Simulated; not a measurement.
System: cubic perovskite CsCaF3. Method: PBE (PAW).

Numerical settings: plane-wave cutoff 520 eV, scalar-relativistic PAW data made under PBE.

Computed at the level's own relaxed cell.

Problem. What does this level give for the equilibrium volume per atom and lattice constant a?

Solution. 
* **equilibrium volume per atom**: 19.22 Å³/atom
* **lattice constant a**: 4.580 Å

Note: the relaxation could not lower the start's symmetry, so the cell can be a saddle point above a distorted one.

Spin–orbit coupling is not included.

Static lattice: no zero-point or thermal effects.
